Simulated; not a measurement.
Competing hops of interstitial C in silicon strained by -1.5 % along x and y, z held, neutral cell

Defect migration in silicon strained by -1.5 % along x and y, z held: interstitial C, neutral cell. The numbers are results of PBE, PAW (plane waves to 420 eV), not measurements.

Cell of 64 host sites held at the strained lattice (strain from the relaxed PBE one, atoms relaxed); a 2×2×2 k-point mesh shifted by half a step; Fermi-Dirac width 0.01 eV, spin-restricted; finite-size errors left in. Energies are static. The charge state is imposed; whether it is stable for some Fermi level was not computed. Sites that were not tried may lie lower.

Barriers: single points on a 3×3×3 k-point mesh shifted by half a step at the bands' geometries. Neighbours are those of the atom that moves farthest; only the closest are listed.

```json
[
 {"Route": "several atoms move together, C the farthest", "Start site over the lowest site run (eV)": "0.00", "Hop (Å)": "1.42", "Forward barrier (eV)": "0.49", "Backward barrier (eV)": "0.29", "Neighbours at the start": "Si at 1.74, 2 Si at 1.81 Å", "Neighbours at the saddle": "Si at 1.84, Si at 1.88, Si at 1.94, Si at 2.19 Å", "Saddle order": "not checked", "Forward, on the band's own sampling (eV)": "0.47"},
 {"Route": "several atoms move together, Si the farthest", "Start site over the lowest site run (eV)": "0.20", "Hop (Å)": "1.14", "Forward barrier (eV)": "0.39", "Backward barrier (eV)": "0.28", "Neighbours at the start": "C at 1.74 Å", "Neighbours at the saddle": "C at 1.81; Si at 2.27 Å", "Saddle order": "not checked", "Forward, on the band's own sampling (eV)": "0.34"},
 {"Route": "several atoms move together, C the farthest", "Start site over the lowest site run (eV)": "0.20", "Hop (Å)": "1.37", "Forward barrier (eV)": "0.41", "Backward barrier (eV)": "0.41", "Neighbours at the start": "Si at 1.74, 2 Si at 1.81 Å", "Neighbours at the saddle": "2 Si at 1.87, Si at 2.02, Si at 2.04 Å", "Saddle order": "not checked, on a symmetry element", "Forward, on the band's own sampling (eV)": "0.39"}
]
```

Paths come from nudged elastic bands with a climbing image. Of the routes that converged and passed our checks, the lowest saddle point lies 0.49 eV above the lowest of the sites run (several atoms move together, C the farthest); other sites and other routes may lie lower. A band can be held on a symmetry element, so unchecked saddle points there may be too high. A further band (several atoms move together, C the farthest, 2.07 Å) gave 1.24 eV forward on its own sampling, 1.24 eV above the lowest site run, but at one of its points the charge lies in the host's bands or the defect's levels are part-filled, so it is not taken as a result.
